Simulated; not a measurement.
SiF4 (I-43m, No. 217, 5 atoms in the cell), treated with BLYP (PAW).

Run with plane-wave cutoff 520 eV, 10×10×10 k mesh, Fermi–Dirac smearing 0.01 eV, scalar-relativistic PAW data made under PBE.

Cell (measured lattice):

Space group I-43m (No. 217); a = b = c = 5.4586 Å, α = β = γ = 90.00°

```json
[
 {"atom": "Si", "site": "2a", "symmetry": "-43m", "x": "0.0000", "y": "0.0000", "z": "0.0000"},
 {"atom": "F", "site": "8c", "symmetry": ".3m", "x": "0.3350", "y": "0.3350", "z": "0.3350"}
]
```
(The calculation used a cell of 5 atoms; values per cell refer to that cell.)

Problem. Give the computed band gap and smallest direct gap on the k points sampled.

Solution. 
- band gap: 7.97 eV (indirect)
- smallest direct gap on the k points sampled: 8.53 eV

Note: cell and atoms aren't relaxed at this level (largest force component 0.44 eV/Å, pressure 4.3 GPa).

The computed numbers hold no vibrational or temperature effects.

Cost on a shared machine: about 17 core-seconds (a rough figure).
